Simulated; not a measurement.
Pressure series in PbTiO3

Base system: PbTiO3 (space group P4mm, No. 99).

```
PbTiO3
1.0
    3.84192     0.00000     0.00000
    0.00000     3.84192     0.00000
    0.00000     0.00000     4.48707
Ti Pb O
1 1 3
Direct
  0.50000   0.50000   0.47506
  0.00000   0.00000   0.02361
  0.50000   0.50000   0.86311
  0.50000   0.00000   0.37211
  0.00000   0.50000   0.37211
```

Cell and atoms are relaxed at each pressure.

Computed with r2SCAN, spin-orbit coupling left out.

| pressure (GPa) | band gap (eV) |
|---|---|
| -2 | 2.25 |
| -1 | 2.20 |
| 0 | 2.15 |
| 3 | 2.02 |
| 7 | ? |
| 15 | 1.84 |

### Question
Fit E_g = E₀ + αP + βP² to the rows shown and predict the withheld row.

### Answer
Least squares on the printed values gives E₀ = 2.15 eV, α = -48.0 meV/GPa, β = 1.8 meV/GPa² (largest residual 0.00 eV); this predicts 1.90 eV, and the run gives 1.94 eV, 0.04 higher.

Spin-orbit coupling, missing from the scalar runs, can matter with Pb. Load acts through the strain it causes; cell and atoms are relaxed under it. Stability against distortions was not tested. No other phases were tried under pressure. All final runs are without spin polarisation.
